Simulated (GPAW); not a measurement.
# Worked example: self-consistent single point of AlAgS2 (I-42d, 8 atoms in the cell) in GPAW

Level of theory: PBEsol, GPAW PAW datasets PBEsol (made by gpaw-setup) (plane waves; GPAW).

This input was run:

```python
from ase import Atoms
from ase.units import GPa
from gpaw import GPAW

atoms = Atoms(['Ag', 'Ag', 'Al', 'Al', 'S', 'S', 'S', 'S'],
              cell=[[-2.847500, 2.847500, 5.130000],
                    [2.847500, -2.847500, 5.130000],
                    [2.847500, 2.847500, -5.130000]],
              positions=[[0.000000, 0.000000, 0.000000],
                         [0.000000, 2.847500, 2.565000],
                         [0.000000, 0.000000, 5.130000],
                         [2.847500, 0.000000, 2.565000],
                         [1.708500, 1.423750, 1.282500],
                         [1.423750, 3.986500, -1.282500],
                         [1.139000, 1.423750, 6.412500],
                         [1.423750, -1.139000, 3.847500]],
              pbc=True)

calc = GPAW(mode={'name': 'pw', 'ecut': 550},
            xc='PBEsol',
            kpts={'size': (4, 4, 4), 'gamma': True},
            occupations={'name': 'methfessel-paxton', 'width': 0.272, 'order': 0},
            nbands=-16,
            convergence={'forces': 0.001},
            symmetry={'symmorphic': False, 'tolerance': 0.0005},
            maxiter=100)

atoms.calc = calc

energy = atoms.get_potential_energy()
print('Energy (eV):', round(energy, 6))
forces = atoms.get_forces()
print('Forces (eV/Ang):')
print(forces.round(5))
stress = atoms.get_stress()
print('Stress (GPa, Voigt):', (stress / GPa).round(4))
```

Output (repeated stretches shortened):

```
Input parameters:
  convergence: {forces: 0.001}
  kpts: {gamma: True,
         size: (4, 4, 4)}
  maxiter: 100
  mode: {ecut: 550,
         name: pw}
  nbands: -16
  occupations: {name: methfessel-paxton,
                order: 0,
                width: 0.272}
  symmetry: {symmorphic: False,
             tolerance: 0.0005}
  xc: PBEsol

species:
  Ag:
    name: Silver
    Z: 47.0
    valence: 17
    core: 30
    charge: 0.0
    file: Ag.PBEsol.gz

    # Using partial waves for Ag as LCAO basis

  Al:
    name: Aluminium
    Z: 13.0
    valence: 3
    core: 10
    charge: 0.0
    file: Al.PBEsol.gz

    # Using partial waves for Al as LCAO basis

  S:
    name: Sulfur
    Z: 16.0
    valence: 6
    core: 10
    charge: 0.0
    file: S.PBEsol.gz

    # Using partial waves for S as LCAO basis

Reference energy: -345598.987927  # eV

Spin-paired calculation

Convergence criteria:
 Maximum [total energy] change in last 3 cyles: 0.0005 eV / valence electron
 Maximum integral of absolute [dens]ity change: 0.0001 electrons / valence electron
 Maximum integral of absolute [eigenst]ate change: 4e-08 eV^2 / valence electron
 Maximum change in the atomic [forces] across last 2 cycles: 0.001 eV/Ang OR
Maximum error relative to the maximum force is below inf
 Maximum number of scf [iter]ations: 100

Symmetries present (total): 8
Symmetries with fractional translations: 4
64 k-points: 4 x 4 x 4 Monkhorst-Pack grid + [1/8,1/8,1/8]
13 k-points in the irreducible part of the Brillouin zone
       k-points in crystal coordinates                weights
   0:     0.00000000    0.00000000    0.00000000          1/64
   1:     0.25000000   -0.25000000    0.00000000          4/64
   2:     0.25000000   -0.25000000    0.25000000          4/64
   [... 7 lines left out ...]
          ...
  12:     0.50000000    0.50000000    0.50000000          1/64

Wave functions: Plane wave expansion
  Cutoff energy: 550.000 eV
  Number of coefficients (min, max): 4840, 4915
  Pulay-stress correction: 0.000000 eV/Ang^3 (de/decut=0.000000)

Occupation numbers: Methfessel-Paxton:
  width: 0.2720  # eV
  order: 0

Eigensolver

Densities:
  Coarse grid: 36*36*36 grid
  Fine grid: 72*72*72 grid
  Total Charge: 0.000000

Density mixing:
  Method: separate
  Backend: pulay
  Linear mixing parameter: 0.05
  old densities: 5
  Damping of long wavelength oscillations: 50

Hamiltonian:
  XC and Coulomb potentials evaluated on a 72*72*72 grid
  External potential:
    NoExternalPotential

XC parameters: PBEsol with 2 nearest neighbor stencil

Number of atoms: 8
Number of atomic orbitals: 48
Number of bands in calculation: 48
Number of valence electrons: 64
Bands to converge: occupied

Density initialized from atomic densities
  48 bands from LCAO basis set

Atomic positions and initial magnetic moments

Positions:
   0 Ag     0.000000    0.000000    0.000000    ( 0.0000,  0.0000,  0.0000)
   1 Ag     0.000000    2.847500    2.565000    ( 0.0000,  0.0000,  0.0000)
   2 Al     0.000000    0.000000    5.130000    ( 0.0000,  0.0000,  0.0000)
   3 Al     2.847500    0.000000    2.565000    ( 0.0000,  0.0000,  0.0000)
   4 S      1.708500    1.423750    1.282500    ( 0.0000,  0.0000,  0.0000)
   5 S      1.423750    3.986500   -1.282500    ( 0.0000,  0.0000,  0.0000)
   6 S      1.139000    1.423750    6.412500    ( 0.0000,  0.0000,  0.0000)
   7 S      1.423750   -1.139000    3.847500    ( 0.0000,  0.0000,  0.0000)

Unit cell:
           periodic     x           y           z      points  spacing
  1. axis:    yes   -2.847500    2.847500    5.130000    36     0.1383
  2. axis:    yes    2.847500   -2.847500    5.130000    36     0.1383
  3. axis:    yes    2.847500    2.847500   -5.130000    36     0.1119

  Lengths:   6.521765   6.521765   6.521765
  Angles:  128.223797 128.223797  76.262765

Effective grid spacing dv^(1/3) = 0.1528

     iter     time        total  log10-change:
                         energy   eigst   dens  force
iter:   1 --:--:--   -39.623882
iter:   2 --:--:--   -39.410451   -1.42  -1.20
iter:   3 --:--:--   -38.414336   -1.57  -1.23
iter:   4 --:--:--   -38.448200   -2.28  -1.47
iter:   5 --:--:--   -38.762992   -1.61  -1.57
iter:   6 --:--:--   -38.366597   -2.12  -1.97
iter:   7 --:--:--   -38.351121   -3.13  -2.12
iter:   8 --:--:--   -38.351067c  -4.51  -2.80
iter:   9 --:--:--   -38.351294c  -4.69  -2.95
iter:  10 --:--:--   -38.350831c  -4.91  -2.96
iter:  11 --:--:--   -38.351051c  -5.00  -3.28
iter:  12 --:--:--   -38.350841c  -5.81  -3.49
iter:  13 --:--:--   -38.350817c  -6.63  -3.63
iter:  14 --:--:--   -38.350784c  -6.35  -3.67
iter:  15 --:--:--   -38.350779c  -6.70  -3.78
iter:  16 --:--:--   -38.350782c  -7.01  -3.85
iter:  17 --:--:--   -38.350783c  -8.04c -3.95
iter:  18 --:--:--   -38.350781c  -6.65  -4.00c
iter:  19 --:--:--   -38.350781c  -8.01c -4.77c
iter:  20 --:--:--   -38.350781c  -9.18c -4.98c -4.04c

Converged after 20 iterations.

Dipole moment: (-2.505710, 2.505710, 0.000000) |e|*Ang

Energy contributions relative to reference atoms: (reference = -345598.987927)

Kinetic:        +45.679628
Potential:      -43.813553
External:        +0.000000
XC:             -40.633972
Entropy (-ST):   -0.000000
Local:           +0.417117
SIC:             +0.000000
--------------------------
Free energy:    -38.350781
Extrapolated:   -38.350781

Showing only first 2 kpts
 Kpt  Band  Eigenvalues  Occupancy
  0    30      3.85048    2.00000
  0    31      4.11351    2.00000
  0    32      6.10485    0.00000
  0    33      6.86381    0.00000

  1    30      3.73102    2.00000
  1    31      3.82440    2.00000
  1    32      7.59000    0.00000
  1    33      7.64383    0.00000

Fermi level: 5.14998

Gap: 1.983 eV
Transition (v -> c):
  (s=0, k=2, n=31, [0.25, -0.25, 0.25]) -> (s=0, k=0, n=32, [0.00, 0.00, 0.00])
Direct/indirect transitions are different
Direct gap: 1.991 eV
Transition at: (s=0, k=0, n=31, [0.00, 0.00, 0.00])
Energy (eV): -38.350781

Forces in eV/Ang:
  0 Ag    0.00000    0.00000    0.00000
  1 Ag    0.00000    0.00000    0.00000
  2 Al    0.00000    0.00000    0.00000
  3 Al    0.00000    0.00000    0.00000
  4 S    -0.70457    0.00000    0.00000
  5 S     0.00000    0.70457    0.00000
  6 S     0.70457    0.00000    0.00000
  7 S     0.00000   -0.70457    0.00000

Stress tensor:
    -0.003082     0.000000     0.000000
     0.000000    -0.003082    -0.000000
     0.000000    -0.000000    -0.006676
Stress (GPa, Voigt): [-0.4938 -0.4938 -1.0696 -0.      0.      0.    ]
```

The run converged in 20 iterations. GPAW prints stress with tension positive.

The starting cell comes from a database of published, mostly measured structures (it also holds non-ambient and calculated ones), without a prior relaxation at this level. The log's line on a gap gives a spacing of levels on this mesh, which the program prints for metals too.

Cost on one core of a shared machine: roughly 2 min.
